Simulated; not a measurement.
This input is the reference run, BaZrO₃ in the cubic perovskite structure (space group Pm-3m, No. 221), computed with PBE (PAW, without spin-orbit coupling):

Input:
```yaml
crystal:
  lattice:
    - [4.227159923, 0, 0]
    - [0, 4.227159923, 0]
    - [0, 0, 4.227159923]
  atoms:
    - { symbol: Ba, position: [0, 0, 0] }
    - { symbol: Zr, position: [0.5, 0.5, 0.5] }
    - { symbol: O, position: [0.5, 0, 0.5] }
    - { symbol: O, position: [0, 0.5, 0.5] }
    - { symbol: O, position: [0.5, 0.5, 0] }
basis: { ecutwfc: 420, ecutrho_ratio: 4, xc_grid: 2, fft_grid_basis: typed }
kpoints: { mp_grid: { grid: [8, 8, 8] } }
hamiltonian:
  xc: pbe
  dispersion: none
  pseudopotentials: { kind: paw }
scf: { occupations: { method: fermi_dirac, width: 0.05 }, convergence: { dr2_threshold: 0.0000000005 } }
output: { forces: true, stress: true }
checkpoint: { write: state.ck, write_every: 1000 }
```

Question: Write the input for this change: a pure shear with ε_xy = ε_yx = 0.0200, atoms relaxed at fixed cell.

Answer: 
Input:
```yaml
crystal:
  lattice:
    - [4.227159923, 0.0845431985, 0]
    - [0.0845431985, 4.227159923, 0]
    - [0, 0, 4.227159923]
  atoms:
    - { symbol: Ba, position: [0, 0, 0] }
    - { symbol: Zr, position: [0.5, 0.5, 0.5] }
    - { symbol: O, position: [0.5, 0, 0.5] }
    - { symbol: O, position: [0, 0.5, 0.5] }
    - { symbol: O, position: [0.5, 0.5, 0] }
basis: { ecutwfc: 420, ecutrho_ratio: 4, xc_grid: 2, fft_grid_basis: typed }
kpoints: { mp_grid: { grid: [8, 8, 8] } }
hamiltonian:
  xc: pbe
  dispersion: none
  pseudopotentials: { kind: paw }
scf: { occupations: { method: fermi_dirac, width: 0.05 }, convergence: { dr2_threshold: 0.0000000005 } }
relax: { f_tol: 0.005, max_steps: 50 }
output: { forces: true, stress: true }
checkpoint: { write: state.ck, write_every: 1000 }
```
This is the input that was run.

The cells carry an imposed strain or load. Stability against distortions was not tested.
